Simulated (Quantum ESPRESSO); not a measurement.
σxx against uniaxial strain in rock-salt SrO (space group 225): C11 (Quantum ESPRESSO, PBEsol)

```
SrO
1.0
    0.00000     2.56197     2.56197
    2.52354     0.00000     2.56197
    2.52354     2.56197     0.00000
Sr O
1 1
Direct
  0.00000   0.00000   0.00000
  0.50000   0.50000   0.50000
```

Level of theory: PBEsol, GBRV 1.5 ultrasoft (PBESOL) pseudopotentials (plane waves; Quantum ESPRESSO). Settings: ecutwfc = 52 Ry; ecutrho = 260 Ry; occupations = smearing; smearing = fermi-dirac; degauss = 0.000734986 Ry; potentials = {Sr: sr_pbesol_v1.uspp.F.UPF, O: o_pbesol_v1.2.uspp.F.UPF}; K_POINTS = automatic 12 12 12 0 0 0; conv_thr = 1e-10 Ry; mixing_beta = 0.7. The cell above is the first row's. The rows stretch one cube axis (x) by the strain ε and hold the other two. Stress is positive in tension. In all rows fractional positions and the k mesh are held.

| ε (%) | σxx (GPa) |
|---|---|
| -1.5 | -2.93 |
| -1.0 | -1.85 |
| -0.5 | -0.84 |
| 0.0 | 0.11 |
| 0.5 | 1.00 |
| 1.0 | 1.83 |
| 1.5 | 2.61 |
| 2.0 | ? |

Taking a parabola for σxx over the 7 complete rows: Least squares gives σxx = 0.110 + 1.8443·ε - 0.1200·ε². Residuals (row less fit): -0.004, 0.004, 0.002, 0.000, -0.002, -0.004, 0.004; standard error 0.004 (degrees of freedom: 4). The slope at ε = 0, 1.8443 GPa per cent, gives C11 ≈ 100 × 1.8443 = 184 GPa, for the static lattice.

Task: Estimate the missing σxx (ε = 2.0); what did the run itself give?

Result: σxx = 0.110 + 1.8443 × 2.0 - 0.1200 × 2.0² = 3.319 GPa. The calculation gives 3.34 GPa, 0.021 GPa above the prediction (0.3 % of the range of σxx in the table). The row lies outside the fitted rows, so this is an extrapolation. From the scatter of the fitted rows alone, a prediction at this place has a standard error of 0.008 GPa, so the miss is 2.7 times that.

Carrying the step between the two nearest rows on in a straight line would have given 3.39, off by 0.05; series whose last step already gives the withheld value aren't shown. The reference cell has the volume at which an earlier scan in this program and functional put its minimum by a fit. The runs keep the symmetry of the cell, so they don't test it for distortions. The unstrained cell stands at a pressure of -0.11 GPa, and the constants belong to that pressure. By symmetry this strain leaves no force on the atoms; the largest in the rows is 0.000 eV/Å. Cutoffs and mesh are single choices, not tested for convergence of this quantity. Series with a scatter that would blur these digits, or in which a gap closes, are not shown. Strain series were run only where this level's volume lies within 10 % of a first guess from the measured size.
